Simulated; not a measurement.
The reference is ZrSiO4 (space group I4_1/amd, No. 141; a = 6.678 Å, c = 6.024 Å).

Calculations: PBE (plane waves to 420 eV, PAW, no spin-orbit coupling), earlier PAW set.

One change was made to it. Results:

```json
[
 {"quantity": "shortest interatomic distance", "base": "163.9 pm", "after": "157.1 pm"},
 {"quantity": "c/a ratio", "base": "0.902", "after": "0.917"}
]
```

Problem. Name the change that was made.
(A) pressure 100 GPa
(B) pressure 50 GPa
(C) pressure 15 GPa
(D) pressure 7 GPa

Solution. B, pressure 50 GPa. For comparison, the shortest interatomic distance in the other runs: pressure 100 GPa gives 152.8 pm; pressure 7 GPa gives 162.7 pm; pressure 15 GPa gives 161.5 pm.

Load acts through the strain it causes; cell and atoms are relaxed under it. No phonon test of stability was made. No other phases were tried under pressure.

The program is a quantum-chemistry and plane-wave code.
